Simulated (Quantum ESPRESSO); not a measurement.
A working Quantum ESPRESSO input for RhCl3 (C2/m, 8 atoms in the cell) (DFT, PBEsol, plane waves, GBRV 1.5 ultrasoft (PBESOL) pseudopotentials):

```fortran
&control
  calculation = 'scf'
  prefix = 'run'
  outdir = './tmp/'
  pseudo_dir = './'
  tprnfor = .true.
  tstress = .true.
/
&system
  ibrav = 0
  nat = 8
  ntyp = 2
  ecutwfc = 40
  ecutrho = 320
  occupations = 'smearing'
  smearing = 'cold'
  degauss = 0.0073499
/
&electrons
  conv_thr = 1.0e-11
  mixing_beta = 0.7
/
ATOMIC_SPECIES
Cl    35.4500  cl_pbesol_v1.4.uspp.F.UPF
Rh   102.9055  rh_pbesol_v1.4.uspp.F.UPF
CELL_PARAMETERS bohr
   5.62193522    -9.73208954     0.00000000
   5.62193522     9.73208954     0.00000000
  -3.74745163     0.00000000    10.76121549
ATOMIC_POSITIONS angstrom
Cl    0.91040855    0.00000000    1.24711521
Cl    3.05652545    0.00000000    4.44747479
Cl   -0.06127455    1.80250000    4.44747479
Cl    4.02820855    1.80250000    1.24711521
Cl    4.02820855   -1.80250000    1.24711521
Cl   -0.06127455   -1.80250000    4.44747479
Rh    2.97500000   -3.42990000    0.00000000
Rh    2.97500000    3.42990000    0.00000000
K_POINTS automatic
5 5 4  0 0 0
```

The run converged in 12 iterations: free energy E − TS -7373.1861 eV; top of the valence band (on the code's own zero) 5.43 eV; gap on the k-point mesh 1.56 eV; pressure 2.51 GPa; largest force (vector length) 0.551 eV/Å. Each of these slips is then made, one at a time:

(1)
```diff
-  nat = 8
+  nat = 9
```

(2)
```diff
-  pseudo_dir = './'
+  pseudo_dir = './pseudo'
```

Q: What happens in each case?

A: 
(1) An atom count that does not match the list of atoms. The program stopped before any SCF iteration.
```
Error in routine read_cards (9):
wrong number of columns in ATOMIC_POSITIONS
```

(2) A wrong folder for the potentials. The program stopped before any SCF iteration.
```
Error in routine readpp (1):
file ./pseudo/cl_pbesol_v1.4.uspp.F.UPF not found
```

The starting cell comes from a database of published, mostly measured structures (it also holds non-ambient and calculated ones), without a prior relaxation at this level.

Left out of this page: 4 runs of the series outside the window shown, repeating another row's setting, or not comparable; 1 run of the series unsound by tests on forces, stress, charge or solver warnings.
